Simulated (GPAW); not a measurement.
Several settings converged on Ge (R-3m, 2 atoms in the cell)

```xyz
2
Lattice="0.0000 2.8431 2.8431 2.8431 0.0000 2.8431 2.8431 2.8431 0.0000" Properties=species:S:1:pos:R:3 pbc="T T T"
Ge     0.0289     0.0289     0.0289
Ge     1.4216     1.4216     1.4216
```

Base method: PBE, GPAW PAW datasets PBE (gpaw-data 1.0.1) (plane waves; GPAW 25.7.0).

Base settings: mode = pw; ecut = 600 eV; xc = PBE; kpts = 5 5 5; mesh shift (steps) = 0 0 0; occupations.name = fermi-dirac; occupations.width = 0.01 eV; nbands = -8; convergence.bands = -6; symmetry.symmorphic = false.

**The width of Fermi-Dirac smearing**

In this ladder: kpts = 8 8 8; nbands = -10; convergence.bands = default.

Narrow widths need finer meshes than wide ones, so the last steps can hold mesh noise.

Only quantities that move along the ladder and can be compared are tabulated; pressure and forces are left out, as mesh noise rules them at narrow widths.

| occupations.width | free energy less the last step's (meV/atom) | energy extrapolated to zero width less the last step's (meV/atom) |
|---|---|---|
| 1 eV | -470.39 | 152.49 |
| 0.5 eV | -64.62 | 31.89 |
| 0.3 eV | -13.75 | 5.80 |
| 0.2 eV | -4.04 | 1.15 |
| 0.1 eV | 0.00 | 0.00 |

Widest occupations.width that holds the energy extrapolated to zero width within 2 meV/atom: not settled: the last two steps still differ by 1.2 meV/atom, over half the tolerance, so the ladder does not show it.

Widest occupations.width that holds the free energy within 5 meV/atom: not settled: the last two steps still differ by 4.0 meV/atom, over half the tolerance, so the ladder does not show it.

**The width of cold smearing**

In this ladder: kpts = 8 8 8; occupations.name = marzari-vanderbilt; nbands = -10; convergence.bands = default.

Narrow widths need finer meshes than wide ones, so the last steps can hold mesh noise.

Only quantities that move along the ladder and can be compared are tabulated; pressure and forces are left out, as mesh noise rules them at narrow widths.

```csv
occupations.width,free energy less the last step's (meV/atom)
0.5 eV,1.89
0.3 eV,0.58
0.2 eV,0.24
0.1 eV,-0.05
0.05 eV,0.00
```

Widest occupations.width that holds the free energy within 0.5 meV/atom of the last step, with all finer ones: 0.2 eV; the step before is off by 0.58 meV/atom.

On the base run: the starting cell has typed, rounded lattice constants, without a prior relaxation at this level. Its lattice was rescaled by up to half a per cent. One atom was moved a little off its site on purpose. In the base run, with a pressure of about 3 GPa the cell is away from its equilibrium volume at this level.

Left out of this page: 4 runs of the series outside the window shown, repeating another row's setting, or not comparable; 1 run of the series unsound by tests on forces, stress, charge or solver warnings.
